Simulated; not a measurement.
Start of a relaxation of (BeS)3/(ZnO)9 zinc blende (110) superlattice on ZnO (ZnO held in this type, which need not be the stable form):

```yaml
crystal:
  lattice:
    - [3.26576, 0.00000, 0.00000]
    - [0.00000, 4.61837, 0.00000]
    - [0.00000, 0.00000, 20.02624]
  atoms:
    - { symbol: Be, position: [0.00000, 0.00000, 0.00000] }
    - { symbol: S, position: [0.50000, 0.25000, 0.00000] }
    - { symbol: Be, position: [0.50000, 0.50000, 0.08872] }
    - { symbol: S, position: [0.00000, 0.75000, 0.08872] }
    - { symbol: Be, position: [0.00000, 0.00000, 0.17744] }
    - { symbol: S, position: [0.50000, 0.25000, 0.17744] }
    - { symbol: Zn, position: [0.50000, 0.50000, 0.26257] }
    - { symbol: O, position: [0.00000, 0.75000, 0.26257] }
    - { symbol: Zn, position: [0.00000, 0.00000, 0.34411] }
    - { symbol: O, position: [0.50000, 0.25000, 0.34411] }
    - { symbol: Zn, position: [0.50000, 0.50000, 0.42565] }
    - { symbol: O, position: [0.00000, 0.75000, 0.42565] }
    - { symbol: Zn, position: [0.00000, 0.00000, 0.50719] }
    - { symbol: O, position: [0.50000, 0.25000, 0.50719] }
    - { symbol: Zn, position: [0.50000, 0.50000, 0.58872] }
    - { symbol: O, position: [0.00000, 0.75000, 0.58872] }
    - { symbol: Zn, position: [0.00000, 0.00000, 0.67026] }
    - { symbol: O, position: [0.50000, 0.25000, 0.67026] }
    - { symbol: Zn, position: [0.50000, 0.50000, 0.75180] }
    - { symbol: O, position: [0.00000, 0.75000, 0.75180] }
    - { symbol: Zn, position: [0.00000, 0.00000, 0.83333] }
    - { symbol: O, position: [0.50000, 0.25000, 0.83333] }
    - { symbol: Zn, position: [0.50000, 0.50000, 0.91487] }
    - { symbol: O, position: [0.00000, 0.75000, 0.91487] }
```

These are PBE (plane waves to 420 eV, PAW) values and carry that method's errors. Scalar-relativistic, without spin–orbit coupling. Its k-point mesh 7×5×1, Fermi–Dirac width 0.01 eV.

Held fixed: cell quantities a, b, angles; free forces relaxed under 0.02 eV/Å.

What does it relax into, and how much energy is released?

The energy falls by 1.806 eV, and the end has space group Pmm2, which the start had and the run cannot lower.

```yaml
crystal:
  lattice:
    - [3.26576, 0.00000, 0.00000]
    - [0.00000, 4.61837, 0.00000]
    - [0.00000, 0.00000, 19.89863]
  atoms:
    - { symbol: Be, position: [0.00000, 0.92904, 0.99197] }
    - { symbol: S, position: [0.50000, 0.19500, 0.00190] }
    - { symbol: Be, position: [0.50000, 0.43750, 0.08872] }
    - { symbol: S, position: [0.00000, 0.70109, 0.08872] }
    - { symbol: Be, position: [0.00000, 0.92904, 0.18547] }
    - { symbol: S, position: [0.50000, 0.19500, 0.17554] }
    - { symbol: Zn, position: [0.50000, 0.51421, 0.26203] }
    - { symbol: O, position: [0.00000, 0.76687, 0.25718] }
    - { symbol: Zn, position: [0.00000, 0.02122, 0.34075] }
    - { symbol: O, position: [0.50000, 0.26989, 0.34443] }
    - { symbol: Zn, position: [0.50000, 0.52279, 0.42564] }
    - { symbol: O, position: [0.00000, 0.77282, 0.42342] }
    - { symbol: Zn, position: [0.00000, 0.02096, 0.50626] }
    - { symbol: O, position: [0.50000, 0.27094, 0.50696] }
    - { symbol: Zn, position: [0.50000, 0.52188, 0.58872] }
    - { symbol: O, position: [0.00000, 0.77204, 0.58872] }
    - { symbol: Zn, position: [0.00000, 0.02096, 0.67119] }
    - { symbol: O, position: [0.50000, 0.27094, 0.67048] }
    - { symbol: Zn, position: [0.50000, 0.52279, 0.75181] }
    - { symbol: O, position: [0.00000, 0.77282, 0.75402] }
    - { symbol: Zn, position: [0.00000, 0.02122, 0.83670] }
    - { symbol: O, position: [0.50000, 0.26989, 0.83301] }
    - { symbol: Zn, position: [0.50000, 0.51421, 0.91542] }
    - { symbol: O, position: [0.00000, 0.76687, 0.92026] }
```
